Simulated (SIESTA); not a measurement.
**A short convergence ladder for PbTiO3 (P4mm, 5 atoms in the cell)**

```
PbTiO3
1.0
    3.88830     0.00000     0.00000
    0.00000     3.88830     0.00000
    0.00000     0.00000     4.13755
Ti Pb O
1 1 3
Direct
  0.50000   0.50000   0.55008
  0.00000   0.00000   0.00000
  0.50000   0.50000   0.11200
  0.00000   0.50000   0.61200
  0.50000   0.00000   0.61200
```

Base method: GGA PBE, numerical atomic orbitals TZP, PseudoDojo PBE standard norm-conserving potentials (rewritten from UPF to PSML) in SIESTA.

Base settings: XC.functional = GGA; XC.authors = PBE; potentials = PseudoDojo PBE standard; PAO.BasisSize = TZP; PAO.EnergyShift = 0.005 Ry; MeshCutoff = 400 Ry; kgrid.MonkhorstPack = 3 3 2; OccupationFunction = FD; ElectronicTemperature = 0.02 eV; MaxSCFIterations = 150.

Core times come from one kind of shared machine, to one figure; runs under 30 s give none.

**The cutoff for other potential files**

Level: DFT, GGA PBE, numerical atomic orbitals TZP, PseudoDojo PBE stringent norm-conserving potentials (rewritten from UPF to PSML).

In this ladder: pseudopotentials = PseudoDojo PBE stringent.

The second cell is the first with its lattice scaled by 0.98.

The k-point mesh stays at the base's (3 × 3 × 2), so the ladder's end is converged at best in this setting alone.

Only quantities that move along the ladder and can be compared are tabulated; the gap is left out on so coarse a k-point mesh.

```tsv
MeshCutoff	free energy less the last step's (meV/atom)	energy of the compressed cell less the first (meV/atom)	pressure (GPa)	largest difference of a force vector from the last step's (eV/Å)	core time / last (rough)
180 Ry (187 Ry used)	2.47	46.57	3.42	0.014	0.4
280 Ry (292 Ry used)	0.52	47.07	4.01	0.005	0.6
400 Ry (404 Ry used)	0.08	46.93	3.74	0.007	0.9
480 Ry (533 Ry used)	0.00	46.78	3.83	0.000	1
```

Coarsest MeshCutoff that holds the free energy within 2 meV/atom of the last step, with all finer ones: 280 Ry (292 Ry used); the step before is off by 2.5 meV/atom.

Coarsest MeshCutoff that holds the pressure within 0.2 GPa of the last step, with all finer ones: 280 Ry (292 Ry used); the step before is off by 0.42 GPa.

The energy difference between the two cells stays within 1 meV/atom of the last step's from 180 Ry on, the total only from 280 Ry on: much of the error is common to both cells and cancels.

On the base run: the starting cell has typed, rounded lattice constants, without a prior relaxation at this level. Its lattice was rescaled by up to half a per cent. One atom was moved a little off its site on purpose. Values carry the incompleteness of an atom-centred basis. In the base run, with a pressure of about 6 GPa the cell is away from its equilibrium volume at this level. In the base run, forces exceed 1 eV/Å. The k-point mesh is very coarse (it stands for a supercell whose shortest vector is 8 Å): a converged loop gives no converged values here.
